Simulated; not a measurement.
Substrate model: MgO(100), 3x3 primitive surface cells, 3 layers, lowest layer fixed; cell 8.9 x 8.9 Å; about 4 Å thick over the host's atoms, 18 atoms held. Method: PBE-D3(BJ) (plane waves to 420 eV, PAW). k mesh 1 x 1 x 1. The slab states were run without spin polarisation. A thicker slab, a larger cell or a denser mesh can move such energies by a tenth of an eV or more. All energies are electronic energies at 0 K, without vibrations. Each state was relaxed from one prepared geometry.

One TMA a cell is brought to MgO(100). Relaxed result near the molecule:

| atom | x (Å) | y (Å) | z (Å) |
|---|---|---|---|
| O(1) | 1.481 | 1.467 | 5.266 |
| O(7) | 1.485 | 4.449 | 5.257 |
| Mg(12) | 0.002 | 5.937 | 5.223 |
| O(13) | 1.471 | 7.451 | 5.245 |
| Mg(18) | 2.984 | 8.920 | 5.227 |
| O(19) | 4.481 | 1.477 | 5.241 |
| Mg(24) | 2.938 | 2.911 | 5.301 |
| O(25) | 4.472 | 4.457 | 5.507 |
| Mg(30) | 2.917 | 6.010 | 5.319 |
| O(31) | 4.479 | 7.437 | 5.251 |
| Mg(42) | 6.002 | 2.924 | 5.237 |
| O(43) | 7.444 | 4.446 | 5.235 |
| Mg(48) | 6.007 | 5.980 | 5.275 |
| O(49) | 7.452 | 7.436 | 5.274 |
| Al(a0) | 4.271 | 4.564 | 7.372 |
| C(a1) | 3.491 | 2.820 | 7.983 |
| H(a2) | 2.533 | 2.448 | 7.572 |
| H(a3) | 4.195 | 1.977 | 7.949 |
| H(a4) | 3.260 | 3.003 | 9.047 |
| C(a5) | 6.076 | 4.985 | 8.115 |
| H(a6) | 6.833 | 4.198 | 7.986 |
| H(a7) | 6.546 | 5.922 | 7.763 |
| H(a8) | 5.948 | 5.129 | 9.202 |
| C(a9) | 3.019 | 6.070 | 7.855 |
| H(a10) | 3.441 | 7.082 | 7.783 |
| H(a11) | 1.969 | 6.116 | 7.530 |
| H(a12) | 2.949 | 5.854 | 8.936 |

Task: What is the adsorption energy against the free TMA and the slab before, and how much of it is dispersion?

Result: -2.00 eV (negative: bound); the D3 term gives -0.90 eV of it. Al binds to the surface through oxygen: O(25)-Al(a0) 1.88 Å. Other short contacts, among them Mg(30)-C(a9) 2.54 Å and Mg(30)-Al(a0) 2.85 Å; the Mg-Al contact is not a bond.

Here TMA is trimethylaluminium monomer, Al(CH3)3.
